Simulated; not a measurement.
A computed series for TiC: response to strain

The reference is TiC in the rock salt structure (space group Fm-3m, No. 225; a = 4.333 Å; relaxed with 0.1 eV smearing). Axes: x, y, z lie along the cube axes.

Strains are applied to the cell and any free atomic positions relax; under biaxial strain the out-of-plane vector relaxes too.

All numbers come from PBE, PAW, 420 eV (scalar-relativistic without spin-orbit coupling).

Candidates:
(a) strain tensor (xx, yy, zz, yz, xz, xy) = (−0.65, −1.70, +1.31, −1.73, +0.68, +0.34) %
(b) uniaxial strain ε_yy = +4.69 %
(c) biaxial strain +4.00 %, plane normal [001], relaxed out of plane

Notes on the quantities. energy relative to the base: free energy F.

Problem. Order them by energy relative to the base, lowest first.

Solution. (a) strain tensor (xx, yy, zz, yz, xz, xy) = (−0.65, −1.70, +1.31, −1.73, +0.68, +0.34) % (+14 meV/atom), (b) uniaxial strain ε_yy = +4.69 % (+30 meV/atom), (c) biaxial strain +4.00 %, plane normal [001], relaxed out of plane (+51 meV/atom)

Whether these cells are dynamically stable was not tested. All final runs are without spin polarisation.
